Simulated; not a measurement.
The reference is Ge in the diamond structure (space group Fd-3m, No. 227; a = 5.762 Å). Axes: x, y, z lie along the cube axes.

The values are results of PBE, PAW, 420 eV (spin-orbit coupling left out), not measurements.

Base values:

```
Property                           Result
-----------------------------  ----------
Pressure                          0.0 GPa
Shortest interatomic distance  4.715 bohr
```

Modification: biaxial strain +2.50 %, plane normal [001], relaxed out of plane (Cartesian); in-plane vectors clamped, the third vector and the atoms free.

**Question.** How does this affect the pressure, shortest interatomic distance and energy relative to the base?

**Answer.** The pressure (mean of the normal stresses, compression positive) goes from zero to -1.7 GPa; the shortest interatomic distance rises by 0.051 bohr to 4.766 bohr; the energy goes up by 9.9 meV/atom.

No phonon test of stability was made.
